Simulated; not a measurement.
Starting structure for Cl on the 1x1 (0001) surface of hexagonal WC (cut with top plane W), one in a 2x1 cell, started at the site 'bridge W-W (span 2.9 Å)'.

```
CELL_PARAMETERS angstrom
      5.84411     0.00000     0.00000
     -1.46103     2.53057     0.00000
      0.00000     0.00000    28.00000
ATOMIC_POSITIONS crystal
  W  0.00000 0.00000 0.34912
  W  0.50000 0.00000 0.34912
  C  0.33333 0.33333 0.39763
  C  0.83333 0.33333 0.39763
  W  0.00000 0.00000 0.44911
  W  0.50000 0.00000 0.44911
  C  0.33333 0.33333 0.50000
  C  0.83333 0.33333 0.50000
  W  0.00000 0.00000 0.55089
  W  0.50000 0.00000 0.55089
  C  0.33333 0.33333 0.60237
  C  0.83333 0.33333 0.60237
  W  0.00000 0.00000 0.65088
  W  0.50000 0.00000 0.65088
  Cl 0.50000 0.50000 0.73231
```

Computed with PBE (plane waves to 420 eV, PAW).

Set-up: 15 atoms, 8.4 Å thick at the start under the adsorbate (thin: gaps and levels are the slab's own); mesh 6x12x1; 0.1 eV smearing; dipole correction on; 6 atoms held, the rest relaxed; symmetry of the start imposed; no spin, no spin-orbit, no U, no dispersion correction. Held atoms (counted from 1): 1, 2, 3, 4, 5, 6.

Q: Which atoms move most when this structure relaxes, how far, and what energy is gained?

A: the energy falls by 0.78 eV. At the end it is bonded to 3 W. In PBE it is, or lies within 0.03 eV of, the lowest of the starts that converged. Moves over a fifth of the largest (Å, atoms counted from 1):

| atom | Δx | Δy | Δz |
|---|---|---|---|
| Cl15 | -0.74 | -0.43 | -0.47 |

Path of the relaxation:

| step | E − E_final (eV) | largest force component (eV/Å) |
|---|---|---|
| 1 | 0.784 | 2.102 |
| 2 | 0.511 | 0.361 |
| 4 | 0.472 | 0.240 |
| 5 | 0.374 | 0.507 |
| 7 | 0.059 | 0.410 |
| 8 | 0.020 | 0.436 |
| 10 | 0.000 | 0.032 |
| 11 | 0.000 | 0.011 |
